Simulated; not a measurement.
GaAs under load (space group P6_3mc): band-edge transport data

Here is the system:

```
CELL_PARAMETERS angstrom
      3.99380     0.00000     0.00000
     -1.99690     3.45873     0.00000
      0.00000     0.00000     6.52020
ATOMIC_POSITIONS crystal
  Ga 0.33333 0.66667 0.99987
  Ga 0.66667 0.33333 0.49987
  As 0.33333 0.66667 0.37513
  As 0.66667 0.33333 0.87513
```

Computed with r2SCAN with spin-orbit coupling, rigid bands (plane waves, PAW). Condition of this run: uniaxial stress along c of 1.2 GPa (compression positive) (the target of the relaxation). How the cell was made: cell and atoms relaxed with PBEsol, then loaded as said.

```json
{
 "band_gap": "0.91 eV",
 "electron conductivity mass (300 K, dilute)": "0.108 (x), 0.108 (y), 0.95 (z) mₑ",
 "hole conductivity mass (300 K, dilute)": "0.39 (x), 0.39 (y), 0.77 (z) mₑ",
 "effective density of states N_c (300 K)": "2.8e18 cm⁻³",
 "effective density of states N_v (300 K)": "6.4e18 cm⁻³",
 "density_of_states_mass_electrons": "0.23 mₑ",
 "density_of_states_mass_holes": "0.40 mₑ",
 "Seebeck coefficient, n-type 1e19 cm⁻³, 300 K": "-144 μV/K",
 "Seebeck coefficient, p-type 1e19 cm⁻³, 300 K": "226 μV/K"
}
```

Rigid bands; masses and Seebeck coefficients take one relaxation time τ for all states and one kind of carrier; polarons and phonon drag are left out. Geometry: cell and atoms relaxed with PBEsol.
